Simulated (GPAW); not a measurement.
## A short convergence ladder for CeO2 (Fm-3m, 3 atoms in the cell)

```
CeO2
1.0
    0.00000     2.69148     2.69148
    2.69148     0.00000     2.69148
    2.69148     2.69148     0.00000
Ce O
1 2
Cartesian
  0.00000   0.00000   0.00000
  1.34574   1.34574   1.34574
  4.03721   4.03721   4.03721
```

Base method: PBE, GPAW PAW datasets PBE (gpaw-data 1.0.1) (plane waves; GPAW 25.7.0).

Base settings: mode = pw; ecut = 900 eV; xc = PBE; kpts = 4 4 4; mesh shift (steps) = 0 0 0; occupations.name = fermi-dirac; occupations.width = 0.01 eV; nbands = -8; convergence.forces = 0.001 eV/Å; convergence.bands = -6.

Core times come from one kind of shared machine, to one figure; runs under 30 s give none.

**The force threshold of a relaxation**

On CeO2 (I4mm, 3 atoms in the cell): one atom moved by 0.15 angstrom.

In this ladder: convergence.density = 1e-05 e/electron; optimizer = LBFGS.

The mesh stays at the base's, so the ladder's end is converged at best in this setting alone.

Only quantities that move along the ladder and can be compared are tabulated.

```tsv
fmax	largest force left (eV/Å)	relaxation steps	core time / last (rough)
0.2 eV/Å	0.0362	2	0.8
0.1 eV/Å	0.0362	2	0.6
0.05 eV/Å	0.0362	2	0.8
0.03 eV/Å	0.0032	3	0.9
0.02 eV/Å	0.0032	3	0.6
0.01 eV/Å	0.0032	3	0.8
0.005 eV/Å	0.0032	3	0.9
0.002 eV/Å	0.0006	4	1
0.001 eV/Å	0.0006	4	1
```

Coarsest fmax that holds the largest force left within 0.02 eV/Å of the last step, with all finer ones: 0.03 eV/Å; the step before is off by 0.036 eV/Å.

On the base run: the starting cell has typed, rounded lattice constants, without a prior relaxation at this level. Its lattice was rescaled by up to half a per cent. The f electrons are in the valence without U or exact exchange, which can misplace them near the Fermi level. Spin-orbit terms, which matter for f shells, are left out.
